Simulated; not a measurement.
How the band gap of CdSnN₂ (model structure, from the GaCuO2 type, R-3m, No. 166) moves with the method

No measured value is used here.

| level (code) | value (eV) |
|---|---|
| LDA | 0.15 |
| PBE | 0.15 |
| PBE+SOC | 0.16 (indirect) |
| PBEsol | 0.13 |
| PBEsol+SOC | 0.14 (indirect) |
| r²SCAN | 0.43 |
| r²SCAN+SOC | 0.43 (indirect) |
| HSE06 | … |

Task: Fill in the missing entries.

Result: 
- HSE06, value (eV): 1.04

Computed values are for a static lattice. Spin–orbit coupling is included only where a level's name says +SOC; with heavier elements it mostly lowers gaps and can invert bands.  LDA, PBE, PBE+SOC, PBEsol, PBEsol+SOC, r²SCAN, r²SCAN+SOC: the gap is read on the k mesh or supercell of the run alone and can be too large. HSE06 was run on a coarser k mesh (10×10×10) than the other levels (20×20×20). Values are at the PBEsol cell. Cutoffs and k meshes differ between the levels. The program's density-functional and Hartree–Fock values are scalar-relativistic unless marked +SOC, with PAW data made under PBE.

A model structure was made by putting elements into a prototype or built by hand; it is no filed structure, need not be a known phase, and can be a saddle point held by its symmetry.
